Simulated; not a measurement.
Formation energies of neutral defects against the elements (graphite for carbon, diatomic gases, S8), in zinc-blende GaAs (eV), each at one geometry relaxed with PBE and evaluated with PBE, r2SCAN. Details: 64-site cell; 2×2×2 shifted k-points; no spin–orbit coupling; not converged in cell size.

```json
[
 {"defect": "P on the As site", "x: PBE (eV)": "-0.10", "y: r2SCAN (eV)": "0.00"},
 {"defect": "In on the Ga site", "x: PBE (eV)": "0.38", "y: r2SCAN (eV)": "0.13"},
 {"defect": "Sb on the As site", "x: PBE (eV)": "0.59", "y: r2SCAN (eV)": "0.49"},
 {"defect": "B on the Ga site", "x: PBE (eV)": "1.65", "y: r2SCAN (eV)": "2.10"},
 {"defect": "Al on the Ga site", "x: PBE (eV)": "-0.25", "y: r2SCAN (eV)": "?"}
]
```

Fit a straight line to the 4 complete rows and predict the last.

Means: x = 0.630, y = 0.680; Sxx = 1.637, Sxy = 2.090. Slope 2.090 / 1.637 = 1.28, intercept 0.680 − 1.28 × 0.630 = -0.13 eV; the rows scatter by 0.27 eV about the line, and R² = 0.95. Prediction: -0.13 + 1.28 × -0.25 = -0.45 eV. The calculation gave -0.33 eV, 0.12 eV above the line, within its scatter.
